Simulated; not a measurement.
Start from ZnGeP₂ in the chalcopyrite structure (space group I-42d, No. 122; a = 5.4242 Å, c = 10.7095 Å). Axes: x, y, z lie along a, b, c of the conventional cell.

Computed with an electronic-structure code, PBEsol, PAW, cutoff 420 eV, no spin-orbit coupling.

Now apply this change: uniaxial strain ε_xx = +4.35 %, all other strain components held at zero; the atoms relax in the strained cell.

Task: Predict the stress tensor and what it implies for the stiffness.

Result: Stress of the strained cell less that of the base (GPa, compression positive):
```
  -5.34    0.00    0.00
   0.00   -2.15    0.00
   0.00    0.00   -2.21
```

Then −Δσ_ii/ε with ε = 0.0435 gives secant stiffness values (nonlinear terms included at this strain): C11 ≈ 123 GPa, C12 ≈ 50 GPa and C13 ≈ 51 GPa.

As a check, the harmonic strain energy −½ V₀ Δσ:ε is 14 meV/atom; the computed energy rise is 15 meV/atom.

Whether these cells are dynamically stable was not tested.
